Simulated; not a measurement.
Rock-salt ScAs, treated with r²SCAN (PAW).

Run with plane-wave cutoff 560 eV, 18×18×18 k mesh, Fermi–Dirac smearing 0.05 eV, scalar-relativistic PAW data made under PBE.

Cell (relaxed at this level):

```
CELL_PARAMETERS angstrom
      0.00000     2.73804     2.73804
      2.73804     0.00000     2.73804
      2.73804     2.73804     0.00000
ATOMIC_POSITIONS crystal
  Sc 0.00000 0.00000 0.00000
  As 0.50000 0.50000 0.50000
```

Problem. Give the computed bulk modulus B0.

Solution. 
* **bulk modulus B0**: 91.5 GPa

The run finds no gap.

Note: the bulk modulus is −V dP/dV from two relaxed cells at ±2 % in volume.

Computed values are for the static lattice.

The program is a quantum-chemistry and plane-wave code.
